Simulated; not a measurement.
```yaml
crystal:
  lattice:
    - [3.86654, 0.00000, 0.00000]
    - [0.00000, 3.86654, 0.00000]
    - [0.00000, 0.00000, 3.86654]
  atoms:
    - { symbol: Ti, position: [0.00000, 0.00000, 0.00000] }
    - { symbol: Pd, position: [0.00000, 0.50000, 0.50000] }
    - { symbol: Pd, position: [0.50000, 0.00000, 0.50000] }
    - { symbol: Pd, position: [0.50000, 0.50000, 0.00000] }
```

Level of theory: PBEsol, DFPT electron-phonon coupling, linearised Boltzmann equation (plane waves, PAW, scalar-relativistic). Cell: relaxed with this functional, without spin-orbit coupling.

Question: Predict the intrinsic resistivity at 300 K.

Answer: 11.8 μΩ·cm.

Question: And the electrons' mean free path at that temperature?

Answer: 45 nm, weighted by the current that each state carries. Wires not much wider than this gain resistivity from their walls.

A metal at this level (no band gap). Only scattering by harmonic phonons is included (no impurities, grain boundaries, electron-electron scattering or thermal expansion). Spin-orbit coupling is left out. Halving the electron mesh (24x24x24) moves the resistivity by up to 5 % at 300 K, the mean free path by up to 6 %. Smearing 0.20 eV; phonons on a 4x4x4 q mesh, which this run doesn't test.

TiPd3 (Pm-3m) is not the form stable at room temperature and pressure; it is a metastable, high-pressure, high- or low-temperature or hypothetical form.
